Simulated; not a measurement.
Results of PBEsol (PAW) for antifluorite Na₂O.

Numerical settings: plane-wave cutoff 520 eV, 10×10×10 k mesh, Fermi–Dirac smearing 0.01 eV, scalar-relativistic PAW data made under PBE.

Pressure at four volumes; x = ln(V/14.034 Å³). One pressure is withheld.

```
V (Å³/atom)        x  P (GPa)
-----------  -------  -------
13.192       -0.0619     3.43
14.034        0.0000     0.00
14.596        0.0393    -1.74
14.876        0.0583        ?
```

**Question.** Pass a parabola P(x) through the three rows shown, estimate the bulk modulus and its pressure derivative near zero pressure, and predict the withheld pressure.

**Answer.** Slopes between the rows: (0.00 − (3.43))/(0.0000 − (-0.0619)) = -55.41 and (-1.74 − (0.00))/(0.0393 − (0.0000)) = -44.27 GPa. Their difference over the span 0.1012 is c = 11.14/0.1012 = 110.1 GPa, so P(x) = 3.43 + (-55.41)(x − (-0.0619)) + 110.1 (x − (-0.0619))(x − (0.0000)). At the middle row B = −dP/dx = −[-55.41 + 110.1 × 0.0619] = 48.6 GPa, and B′ = dB/dP = 2c/B = 4.5. At x = 0.0583 the parabola gives -2.46 GPa; the run gives -2.49 GPa. The Birch–Murnaghan fit to the energies at all volumes has B0 = 48.5 GPa and B′ = 4.3.
